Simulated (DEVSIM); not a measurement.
System: Schottky contact on p-type In0.49Ga0.51P, at 300 K.

| layer (left to right) | material | thickness (μm) | Na (cm⁻³) | τn (s) | τp (s) |
|---|---|---|---|---|---|
| 1 | In0.49Ga0.51P | 6.50 | 1.3e15 | 9.1e-9 | 9.1e-9 |

Left contact: Schottky, work function 4.87 eV, emission velocity 7.9e6 cm/s. Right contact: ohmic. Voltage is applied to the left contact. Recombination: SRH at mid-gap, radiative, Auger. Mobility is constant in doping.

This is a model device: material constants are rounded textbook-type values typed into the input, and sizes, dopings and lifetimes were drawn at random. Values at 300 K.

```tsv
parameter	In0.49Ga0.51P
gap (eV)	1.89
affinity (eV)	4
permittivity	11.8
Nc (cm⁻³)	9e17
Nv (cm⁻³)	1.3e19
μn (cm²/Vs)	1500
μp (cm²/Vs)	80
B (cm³/s)	1e-10
Cn (cm⁶/s)	3e-30
Cp (cm⁶/s)	3e-30
```

Model (solved in DEVSIM): 1D drift-diffusion, Boltzmann statistics, complete ionisation; no tunnelling, impact ionisation, image-force lowering or self-heating. Metal contacts follow the ideal Schottky-Mott rule: no Fermi-level pinning, no interface dipoles.

The doping Na of layer 1 was swept, all else fixed.

| doping Na of layer 1 (cm^-3) | largest field in the device at zero bias (V/cm) | dark forward voltage at 1 A/cm² (V) | potential step across the device at zero bias (V) |
|---|---|---|---|
| 3.9e13 | 2800 | 1.991 | 0.691 |
| 1.3e14 | 5300 | 1.096 | 0.722 |
| 3.9e14 | (withheld) | (withheld) | 0.751 |
| 1.3e15 | 17000 | 0.709 | 0.782 |
| 3.9e15 | 31000 | 0.664 | 0.810 |
| 1.3e16 | 57000 | 0.637 | 0.841 |
| 3.9e16 | 100000 | 0.621 | 0.870 |

**Question.** What belongs in the gaps?

**Answer.** 
- 3.9e14, largest field in the device at zero bias (V/cm): 9300
- 3.9e14, dark forward voltage at 1 A/cm² (V): 0.823
